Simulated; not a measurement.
**Response to strain in GaSb**

Base system: GaSb in the zinc blende structure (space group F-43m, No. 216).

```
GaSb
1.0
    0.00000     3.06618     3.06618
    3.06618     0.00000     3.06618
    3.06618     3.06618     0.00000
Ga Sb
1 1
Cartesian
  0.00000   0.00000   0.00000
  1.53309   1.53309   1.53309
```

Cartesian axes are those of the cell as printed.

Strains are applied to the cell and any free atomic positions relax; under biaxial strain the out-of-plane vector relaxes too.

Computed with r2SCAN, no spin-orbit coupling.

Notes on the quantities. pressure: mean of the normal stresses, compression positive.

| change | out-of-plane strain | pressure | band gap | gap character |
|---|---|---|---|---|
| base | – | 0.01 GPa | 0.41 eV | direct at Γ |
| biaxial strain +1.67 %, plane normal [111], relaxed out of plane | [?] | [?] | [?] | direct at Γ |
| biaxial strain +2.08 %, plane normal [111], relaxed out of plane | -0.87 % | -1.57 GPa | 0.14 eV | indirect, Γ–S₀ (7 % along) → Γ |
| biaxial strain +2.50 %, plane normal [111], relaxed out of plane | -1.03 % | -1.85 GPa | 0.13 eV | indirect, Γ–S₀ (7 % along) → Γ |

### Question
Fill in the withheld entries from the trend.

### Answer

- biaxial strain +1.67 %, plane normal [111], relaxed out of plane, out-of-plane strain: -0.70 %
- biaxial strain +1.67 %, plane normal [111], relaxed out of plane, pressure: -1.28 GPa
- biaxial strain +1.67 %, plane normal [111], relaxed out of plane, band gap: 0.17 eV

With Sb present, leaving out spin-orbit coupling can change the band edges. Stability against distortions was not tested. A zero or small gap of GaSb under biaxial strain +1.67 %, plane normal [111], relaxed out of plane, GaSb under biaxial strain +2.08 %, plane normal [111], relaxed out of plane and GaSb under biaxial strain +2.50 %, plane normal [111], relaxed out of plane can be the functional's error rather than a property of the material. k-point labels follow each cell's own Brillouin zone.
